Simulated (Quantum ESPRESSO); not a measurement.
**Convergence test for HfN (Fm-3m, 2 atoms in the cell)**

```xyz
2
Lattice="-2.2559 0.0000 2.2559 0.0000 2.2559 2.2559 -2.2559 2.2559 0.0000" Properties=species:S:1:pos:R:3 pbc="T T T"
Hf     0.0000     0.0000     0.0000
N     -2.2559     2.2559     2.2559
```

Computed with PBEsol, PseudoDojo standard norm-conserving (PBESOL) pseudopotentials (plane waves; Quantum ESPRESSO 7.5).

The starting cell comes from a database of computed structures (which also holds hypothetical and non-ambient phases and stackings), without a prior relaxation at this level.

Held fixed: occupations = smearing; smearing = methfessel-paxton; degauss = 0.0073499 Ry; potentials = {Hf: Hf.upf, N: N.upf}; K_POINTS = automatic 10 10 10 0 0 0; conv_thr = 1e-11 Ry; mixing_beta = 0.7.

ΔF is the free energy per atom less that of the last row (170 Ry).

The series runs over ecutwfc = 34 Ry; 42 Ry; 51 Ry; 59 Ry; 68 Ry; 76 Ry; 85 Ry; 98 Ry; 110 Ry; 128 Ry; 149 Ry; 170 Ry.

Task: From which setting on does the energy stay within 10 meV/atom of the last one?

Result: From ecutwfc = 68 Ry on; the one before it is off by 39 meV/atom.

Task: From which setting on does the pressure stay within 0.1 GPa of the last one?

Result: From ecutwfc = 85 Ry on; the one before it is off by 0.15 GPa. The value it settles on is -2.72 GPa at this level of theory and with the other settings as held.

```
ecutwfc  ΔF (meV/atom)  pressure (GPa)  plane waves  iterations
-------  -------------  --------------  -----------  ----------
34 Ry           1523.6          -61.30          534          10
42 Ry            544.2          -31.34          728          12
51 Ry            146.2          -13.21          966          11
59 Ry             38.7           -6.46         1243          13
68 Ry              6.5           -3.62         1479          13
76 Ry             1.22           -2.87         1759          13
85 Ry             0.59           -2.73         2085          11
98 Ry             0.42           -2.74         2637          12
110 Ry            0.29           -2.73         3034          12
128 Ry            0.21           -2.73         3816          12
149 Ry            0.05           -2.73         4800          11
170 Ry            0.00           -2.72         5835          12
```
